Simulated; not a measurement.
A self-consistent single point of Ba (Cmcm, 2 atoms in the cell) with the unnamed code.

Method of the run: PBEsol with spin-orbit coupling, PAW files made with PBE (plane waves; the unnamed code).

```
Ba
1.0
    2.15649    -3.91208     0.00000
    2.15649     3.91208     0.00000
    0.00000     0.00000     7.26927
Ba
2
Direct
  0.64960   0.35040   0.75000
  0.35040   0.64960   0.25000
```

Reference input (self-consistent single point, DFT, PBEsol, plane waves, PAW files made with PBE): kpoints.mp_grid.grid = 6 6 3; hamiltonian.xc = pbesol; hamiltonian.pseudopotentials = {kind: paw} (the program's default PAW files); scf.occupations.method = gaussian; scf.occupations.width = 0.272 eV. This run's input differs from it in these lines:

Unnamed-code input:
```diff
@@ -13,3 +13,6 @@
   xc: pbesol
-  pseudopotentials: { paw: { folder: ./paw }, kind: paw }
+  pseudopotentials: { paw: { folder: ./paw }, kind: paw_fr }
+magnetization:
+  noncollinear: true
+  spin_orbit: true
 scf:
```

The program printed (abridged):

```
SCF iter   1: F=—  HF=-11734.870647 eV  |F-HF|=—  |Δ(HF+E_count)|=         —  Δρ=4.62e-3  dr2=2.16e-2  dr2_m=0.00e0 (ungated)  ethr=3.10e-3  |M|=0.00e0 ∫|m|=0.00e0 μB  |m|>n=0.0e0 m-floor=0.0e0 τ_xc=0.0e0  β_m=0.30  ⟨swp⟩=9.6  Hψ=2170  notcnv=0
all-band conjugate gradients solve this SCF's bands
preconditioner: auto → Kerker (q_TF=auto, 2.017 Å⁻¹)
spin=Noncollinear: Kerker preconditioning applied to the charge; magnetization (m_x, m_y, m_z) channels mix plain (no charge-response kernel on spin).
   [... lines left out ...]
SCF iter   6: F=—  HF=-11734.874718 eV  |F-HF|=—  |Δ(HF+E_count)|=   1.28e-5  Δρ=1.30e-5  dr2=4.09e-7  dr2_m=0.00e0 (ungated)  ethr=1.94e-8  |M|=0.00e0 ∫|m|=0.00e0 μB  |m|>n=0.0e0 m-floor=0.0e0 τ_xc=0.0e0  β_m=0.98  ⟨swp⟩=1.8  Hψ=417  notcnv=0
SCF iter   7: F=-11734.874718 eV  HF=-11734.874718 eV  |F-HF|=5.17e-9  |Δ(HF+E_count)|=   8.15e-8  Δρ=2.71e-6  dr2=1.67e-8  dr2_m=0.00e0 (ungated)  ethr=5.00e-10  |M|=0.00e0 ∫|m|=0.00e0 μB  |m|>n=0.0e0 m-floor=0.0e0 τ_xc=0.0e0  ⟨swp⟩=6.3  Hψ=1673  notcnv=0
SCF 1 converged in 7 iterations: F = -11734.874718 eV  dr2 = 1.67e-8
Magnetization: |M| = 0.0000 μB,  M = (+0.0000, +0.0000, +0.0000) μB
Absolute magnetization: 0.0000 μB (∫|m|)
  site 0: m = (+0.0000, +0.0000, +0.0000) μB, |m| = 0.0000 μB  (R = 1.78 Å)
  site 1: m = (+0.0000, +0.0000, +0.0000) μB, |m| = 0.0000 μB  (R = 1.78 Å)
Free energy (F): -11734.874718 eV
Internal energy: -11734.754632 eV  (E = F + TS)
E sigma→0 (E₀):  -11734.814675 eV
Entropy (-TS):   -0.120086 eV (-60.043 meV/atom)
Fermi energy:    5.958948 eV
--- Forces (eV/Å), atoms counted from 1 ---
  atom   1  Ba    -0.00000000    -0.04681568    -0.00000000
  atom   2  Ba     0.00000000     0.04681568     0.00000000
--- Stress (GPa, compression-positive) ---
       -0.264866       0.000000       0.000000
        0.000000      -0.414248      -0.000000
        0.000000      -0.000000      -0.483804
  P = ⅓ Tr σ = -0.3876 GPa (-3.876 kbar)
  The stress holds the Pulay correction. Without it, at fixed plane waves, as pw.x and ABINIT print it: P = -0.3916 GPa
```

The run converged in 7 iterations. Against the reference run the pressure hardly changes (-0.38 to -0.39 GPa) and the largest force stays at 0.047 eV/Å.

The starting cell comes from a database of computed structures (which also holds hypothetical and non-ambient phases and stackings), without a prior relaxation at this level. Its lattice was rescaled by a random factor within 2.5 % of one. The unnamed code's pressure includes its estimate of the finite-basis (Pulay) stress.
